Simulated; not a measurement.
Si (diamond structure), cut as sphere centred on a ring, 50 Si atoms with an ending of 56 H atoms, 1.25 nm across

Method: PBE (plane waves to 420 eV, PAW).

k-points: zone centre alone; occupations: Fermi-Dirac, 0.020 eV; spin polarisation not allowed. Scalar-relativistic, no spin-orbit coupling.

 The relaxation kept the symmetry of its start, so a lower minimum of less symmetry isn't excluded.

Levels round the gap, from the highest filled one. The participation number counts the atoms that a level spreads over, the last column its weight on the outer atoms and the ending.

```tsv
level	E (eV)	participation number	weight
filled, level 121	___	46	0.46
filled, level 122	-0.37	43	0.81
filled, level 123	-0.33	42	0.64
filled, level 124	-0.33	42	0.64
filled, level 125	-0.29	31	0.36
filled, level 126	-0.12	62	0.69
filled, level 127	0.00	43	0.46
filled, level 128	0.00	43	0.46
empty, level 129	___	38	0.43
empty, level 130	3.14	38	0.43
empty, level 131	3.14	52	0.51
empty, level 132	3.16	52	0.50
empty, level 133	3.16	52	0.50
empty, level 134	3.18	39	0.42
empty, level 135	3.53	51	0.52
empty, level 136	___	72	0.70
```

Task: Some entries are withheld; supply them.

Result: 
- empty, level 129, E (eV): 3.14
- empty, level 136, E (eV): 3.57
- filled, level 121, E (eV): -0.45
